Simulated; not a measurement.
# CsPbBr3: response to strain

Start from CsPbBr3 in the cubic perovskite structure (space group Pm-3m, No. 221; a = 5.872 Å).

Strains are applied to the cell and any free atomic positions relax.

Computed with Kohn–Sham DFT with the PBEsol functional, run with PAW and 420 eV plane waves, without spin-orbit coupling.

| isotropic strain (%) | band gap (eV) |
|---|---|
| -3 | 1.00 |
| -2.4 | 1.10 |
| -1.8 | 1.19 |
| -1.2 | 1.27 |
| -0.6 | ? |
| 0 | 1.43 |

Q: Fit E_g = E₀ + Dε (ε in %) to the rows shown and predict the withheld row.

A: Least squares on the printed values gives E₀ = 1.44 eV, D = 142 meV per % of strain (largest residual 0.01 eV); this predicts 1.35 eV, and the run gives 1.35 eV, in agreement.

Spin-orbit coupling, missing from the scalar runs, can matter with Pb. Stability against distortions was not tested. Many cubic perovskites are stable only at high temperature; tilts and polar distortions were not tested. This is not the structure that CsPbBr3 has at room temperature and ambient pressure.
